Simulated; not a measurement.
The reference is C in the diamond structure (space group Fd-3m, No. 227).

```
C
1.0
    0.00000     1.78014     1.78014
    1.78014     0.00000     1.78014
    1.78014     1.78014     0.00000
C
2
Direct
  0.00000   0.00000   0.00000
  0.25000   0.25000   0.25000
```

Computed with r2SCAN (plane waves to 500 eV, PAW, without spin-orbit coupling).

Carriers are added at fixed cell with a uniform background; the Fermi–Dirac width is that of 300 K.

One change was made to it. Results:

```tsv
quantity	base	after
gap between the host's bands	4.36 eV	4.38 eV
Fermi level relative to the doped band's edge (positive inside the band; to 0.05 eV)	–	+0.35 eV
```

**Question.** What was done to the base?
(A) holes 2.0×10^22 cm⁻³
(B) holes 1.5×10^21 cm⁻³
(C) electrons 7.0×10^21 cm⁻³

**Answer.** B, holes 1.5×10^21 cm⁻³. For comparison, the Fermi level from band edge in the other runs: holes 2.0×10^22 cm⁻³ gives +1.75 eV; electrons 7.0×10^21 cm⁻³ gives +0.75 eV.

Charged cell with a jellium background: band edges are those of the host's band count, energies are not comparable with the neutral cell, and many-body gap narrowing is missing. Whether these cells are dynamically stable was not tested.

The program is a first-principles code.
